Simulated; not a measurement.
Consider a (110) superlattice of 7 layers of InP and 7 of ZnTe (both in the zinc blende type), in-plane lattice that of ZnTe; the cell holds In7P7Zn7Te7.

Level of theory: PBE (plane waves to 420 eV, PAW). Scalar-relativistic, without spin–orbit coupling; with elements this heavy it can move edges by tenths of an eV. Its k-point mesh 6×4×1, Fermi–Dirac width 0.01 eV.

Problem. Predict its period and gap.

Solution. 
```
Quantity                                                              Value
------------------------------------------------------------------  -------
period                                                              29.74 Å
in-plane lattice vector                                             4.370 Å
PBE gap of the superlattice over the mesh and listed points off it  0.31 eV
```
